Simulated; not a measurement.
A structure of MgS 10H (hchhhhhchh) (a stacking that need not occur in nature) off equilibrium:

```yaml
crystal:
  lattice:
    - [4.02926, 0.00000, 0.00000]
    - [-2.01463, 3.48944, 0.00000]
    - [0.00000, 0.00000, 32.89876]
  atoms:
    - { symbol: Mg, position: [0.00000, 0.00000, 0.00000] }
    - { symbol: S, position: [0.00000, 0.00000, 0.07500] }
    - { symbol: Mg, position: [0.66667, 0.33333, 0.10000] }
    - { symbol: S, position: [0.66667, 0.33333, 0.17500] }
    - { symbol: Mg, position: [0.33333, 0.66667, 0.20000] }
    - { symbol: S, position: [0.33333, 0.66667, 0.27500] }
    - { symbol: Mg, position: [0.66667, 0.33333, 0.30000] }
    - { symbol: S, position: [0.66667, 0.33333, 0.37500] }
    - { symbol: Mg, position: [0.33333, 0.66667, 0.40000] }
    - { symbol: S, position: [0.33333, 0.66667, 0.47500] }
    - { symbol: Mg, position: [0.66667, 0.33333, 0.50000] }
    - { symbol: S, position: [0.66667, 0.33333, 0.57500] }
    - { symbol: Mg, position: [0.33333, 0.66667, 0.60000] }
    - { symbol: S, position: [0.33333, 0.66667, 0.67500] }
    - { symbol: Mg, position: [0.66667, 0.33333, 0.70000] }
    - { symbol: S, position: [0.66667, 0.33333, 0.77500] }
    - { symbol: Mg, position: [0.00000, 0.00000, 0.80000] }
    - { symbol: S, position: [0.00000, 0.00000, 0.87500] }
    - { symbol: Mg, position: [0.66667, 0.33333, 0.90000] }
    - { symbol: S, position: [0.66667, 0.33333, 0.97500] }
```

Method: PBE (plane waves to 420 eV, PAW). Spin–orbit coupling is left out. Its k-point mesh 9×9×2, Fermi–Dirac width 0.01 eV.

Problem. What forces act on the atoms (eV/Å, in the order given), and what is the pressure?

Solution. 
| atom | Fx | Fy | Fz |
|---|---|---|---|
| Mg1 | 0.000 | 0.000 | -0.050 |
| S2 | 0.000 | 0.000 | 0.050 |
| Mg3 | 0.000 | 0.000 | -0.086 |
| S4 | 0.000 | 0.000 | 0.035 |
| Mg5 | 0.000 | 0.000 | 0.002 |
| S6 | 0.000 | 0.000 | 0.050 |
| Mg7 | 0.000 | 0.000 | -0.050 |
| S8 | 0.000 | 0.000 | 0.050 |
| Mg9 | 0.000 | 0.000 | -0.050 |
| S10 | 0.000 | 0.000 | 0.050 |
| Mg11 | 0.000 | 0.000 | -0.050 |
| S12 | 0.000 | 0.000 | 0.050 |
| Mg13 | 0.000 | 0.000 | -0.050 |
| S14 | 0.000 | 0.000 | 0.050 |
| Mg15 | 0.000 | 0.000 | -0.086 |
| S16 | 0.000 | 0.000 | 0.035 |
| Mg17 | 0.000 | 0.000 | 0.002 |
| S18 | 0.000 | 0.000 | 0.050 |
| Mg19 | 0.000 | 0.000 | -0.050 |
| S20 | 0.000 | 0.000 | 0.050 |

Pressure: -0.03 GPa.
